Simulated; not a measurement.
This concerns the surface energy of the Pt(111) slab, the mean of its two faces. Reaction: 16 Pt (fcc) → cell A.

Cell A: a slab of Pt (fcc, Fm-3m) cut along (111), 16 atoms, hexagonal cell of 2.81 Å (6.8 Å²), symmetry P-3m1 within 0.02 Å, 34.4 Å thick under 16 Å of vacuum, in-plane vectors held at the crystal's; planes from bottom to top: Pt × 16; all atoms within 0.5 Å of the crystal's sites, in a cell too small to show a reconstruction; spin state with PBE: run without spin, k-point mesh 19×19×1.
```xyz
16
Lattice="2.8085 0.0000 0.0000 1.4043 2.4322 0.0000 0.0000 0.0000 50.3970" Properties=species:S:1:pos:R:3 pbc="T T T"
Pt     0.0000     0.0000     8.0034
Pt     1.4043     0.8107    10.3121
Pt     2.8085     1.6215    12.5922
Pt     0.0000     0.0000    14.8782
Pt     1.4043     0.8107    17.1715
Pt     2.8085     1.6215    19.4654
Pt     0.0000     0.0000    21.7584
Pt     1.4043     0.8107    24.0519
Pt     2.8085     1.6215    26.3451
Pt     0.0000     0.0000    28.6386
Pt     1.4043     0.8107    30.9317
Pt     2.8085     1.6215    33.2255
Pt     0.0000     0.0000    35.5188
Pt     1.4043     0.8107    37.8049
Pt     2.8085     1.6215    40.0849
Pt     0.0000     0.0000    42.3936
```

Reference: Pt (fcc, Fm-3m), 1 atom in the cell, the relaxed perfect crystal repeated, atoms not moved again, k-point mesh 19×19×20 on the run's own vectors.

Computed with an electronic-structure code (plane waves, PAW), its PAW set soft_1, cutoff 420 eV, 500 eV for r2SCAN. The structures are at rest with PBE, within the held lattices; other levels are single points on them. Neutral cells; Fermi-Dirac smearing of at most 0.10 eV in the solids, energies taken to zero width. The lattices are those relaxed with PBE, so at other levels the solids can be strained, which adds to the spread. A dispersion term (D3(BJ), or D4 for r2SCAN) was computed beside these levels and is taken off wherever the name lacks it. Space groups of crystals are read within 0.01 Å. Nuclei at rest; no vibrational terms. The structures are the rest points that the relaxations reached, not proven lowest. The runs are scalar-relativistic, without spin-orbit coupling. No correction for cell size.

What is the computed value (r2SCAN)?

1.76 J/m², for 16 Pt (fcc) → cell A.

What do the other levels give, and how wide is the spread?


```
Functional  value (J/m²)  less r2SCAN
----------  ------------  -----------
PBE+D3(BJ)          2.42         0.66
r2SCAN+D4           2.06         0.30
```

The levels shown span 0.66 J/m², from r2SCAN (1.76) to PBE+D3(BJ) (2.42).

The program is an electronic-structure code.
